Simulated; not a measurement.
Consider this model of amorphous Si30N41Lu.

```xyz
72
Lattice="9.1628 0.1711 -0.1400 0.1711 9.7046 -0.0870 -0.1400 -0.0870 9.1833" Properties=species:S:1:pos:R:3 pbc="T T T"
Si     0.7077     9.2354     4.7656
Si     8.7152     4.6243     4.8476
Si     8.6976     9.3933     1.7037
Si     1.2913     6.2828     6.3681
Si     7.3503     5.4978     8.7790
Si     3.5781     4.8249     4.6800
Si     4.5702     3.3795     9.0426
Si     1.8992     5.2908     9.0505
Si     5.6373     2.1759     4.8104
Si     3.6018     6.9162     2.3435
Si     3.7854     7.5502     5.3518
Si     3.2895     0.0612     4.3957
Si     6.0061     8.0378     7.2127
Si     6.0334     6.2134     4.5638
Si     3.3309     3.1075     6.9971
Si     1.5360     2.4557     4.6044
Si     0.1759     2.9596     0.5201
Si     4.9958     1.7721     2.4188
Si     3.6653     0.2607     7.6359
Si     1.7154     8.2067     8.8696
Si     8.7663     7.2533     3.9211
Si     2.8437     3.8450     2.0411
Si     6.1936     3.9267     6.5199
Si     7.7825     8.4579     8.7461
Si     1.0122     1.2501     7.2936
Si     7.7363     1.1625     6.9915
Si     8.6962     5.1602     1.8128
Si     8.1306     2.4417     2.8398
Si     6.6529     7.3922     1.9750
Si     4.5240     8.7287     0.7503
N      6.4942     2.1598     3.3062
N      8.8531     2.0592     8.1143
N      9.0335     3.0272     4.2131
N      0.3077     8.6319     0.3456
N      6.1405     4.2713     8.2384
N      7.0284     7.2918     3.6673
N      0.5259     7.5885     5.4677
N      1.6872     6.7157     8.0394
N      0.4487     4.8584     6.3103
N      5.4078     7.2140     5.8554
N      6.6245     2.2378     6.2064
N      1.9940     2.3318     6.3090
N      4.3784     1.3263     4.0701
N      2.8577     6.0926     5.6297
N      3.6035     9.2522     5.9500
N      2.0013     0.1427     8.2627
N      4.7187     8.6545     8.2338
N      7.1736     8.8407     1.1566
N      4.4968     3.2761     1.5719
N      4.6136     5.7180     3.6571
N      7.4357     6.0899     1.2304
N      5.0590     7.3090     1.5292
N      3.1765     4.2590     8.2972
N      1.7237     0.7411     4.0811
N      2.6523     5.5384     1.5640
N      6.9660     4.8837     5.2672
N      7.1905     7.0075     7.9820
N      1.7807     2.8363     1.1457
N      4.5521     3.6831     5.7427
N      7.1570     9.4194     7.4356
N      4.2213     1.9477     7.9363
N      2.8562     8.2372     1.0560
N      3.4456     8.1121     3.7305
N      9.2291     8.7113     3.1533
N      0.2411     4.8080     0.1580
N      9.1247     5.6378     3.4069
N      8.9321     1.2804     1.9049
N     -0.0575     0.5328     6.1338
N      4.3226     0.5639     1.5091
N      8.1485     3.5780     1.5795
N      2.6011     3.6552     3.8035
Lu     1.9730     0.7062     1.6444
```

Method: PBE, scalar-relativistic without spin-orbit coupling (plane waves to 420 eV, PAW).

A CHGNet melt-quench gave the starting glass, which DFT then relaxed. N atoms were pushed apart under 1.9 Å during the dynamics, to hinder bonds among them. The hot cell started wider than the set density and was brought back towards it in steps. It is the lowest in DFT energy of 2 quenches. It is a model cell: composition and starting density were chosen by hand, and all elements were melted together. No dispersion term was used. Its density started from a set value of 3.24 and ended at 3.24 g/cm³. The simulated quench (nominally 450 K/ps over its main leg) is rapid and tends to freeze in more defects than a deposited or slowly cooled glass has. One small periodic cell is one sample of the glass; other quenches scatter about these values. The volume was held where the preparation left it and the shape relaxed, at a PBE pressure of 1.3 GPa. Stress components on the final sampling reach 3.6 GPa. On a 2×2×2 Γ-centred mesh force components of up to 0.15 eV/Å stay, since the relaxation ran on the zone centre alone. Cycles of charging lowered its energy after that relaxation.

Bonds are counted up to Si-Si 2.60 Å, Si-N 2.20 Å, Si-Lu 3.28 Å, N-N 1.70 Å, N-Lu 2.84 Å, Lu-Lu 4.11 Å. Two cations that share two anions don't count as bonded, nor two that share one unless they lie closer than Si-Si 2.38 Å, Si-Lu 3.19 Å, Lu-Lu 4.00 Å. The angles at Si and Lu include those to Si-Lu close contacts, which are not chemical bonds.

Give the coordination numbers, mean bond lengths and angles.


```
Item                                                                                                 Result
---------------------------------  ------------------------------------------------------------------------
Mean coordination of Si by anions  4.03 (29 with 4, 1 with 5); 2 close contacts or bonds to cations besides
Mean coordination of N                                                 3.12 (1 with 2, 34 with 3, 6 with 4)
Mean coordination of Lu by anions             7.00 (1 with 7); 2 close contacts or bonds to cations besides
Mean Si-N bond                                                        1.765 Å (spread 0.076 Å, 121 counted)
Mean N-Lu bond                                                          2.438 Å (spread 0.202 Å, 7 counted)
Mean Si-Lu close contact                                                3.106 Å (spread 0.012 Å, 2 counted)
Bond angle at Si                                                                  mean 108.6°, spread 15.3°
Bond angle at N                                                                   mean 115.3°, spread 18.4°
Bond angle at Lu                                                                   mean 98.5°, spread 34.1°
```

Which atoms depart from the most common coordination of their element?

Si10 has 5 (N52 1.71 Å, N63 1.84 Å, N55 1.85 Å, N62 1.99 Å, N50 2.05 Å); Si12 has the usual 4 N and a close contact with Lu besides (N43 1.70 Å, N45 1.73 Å, N54 1.74 Å, N63 1.75 Å, Lu72 3.12 Å); Si17 has the usual 4 N and a close contact with Lu besides (N58 1.73 Å, N70 1.75 Å, N32 1.79 Å, N65 1.88 Å, Lu72 3.09 Å); N34 has 4 (Si24 1.70 Å, Si20 1.72 Å, Si3 1.79 Å, Lu72 2.83 Å); N39 has 2 (Si2 1.65 Å, Si4 1.66 Å); N46 has 4 (Si25 1.77 Å, Si19 1.78 Å, Si20 1.84 Å, Lu72 2.61 Å); N54 has 4 (Si12 1.74 Å, Si16 1.80 Å, Si1 1.86 Å, Lu72 2.45 Å); N59 has 4 (Si23 1.83 Å, Si6 1.84 Å, Si15 1.84 Å, Si9 2.08 Å); N62 has 4 (Si20 1.70 Å, Si30 1.77 Å, Si10 1.99 Å, Lu72 2.34 Å); N65 has 4 (Si17 1.88 Å, Si8 1.91 Å, Si27 1.94 Å, Si5 2.05 Å).

List the pairs of like atoms that count as bonded by the rules above.

There are none by these rules.
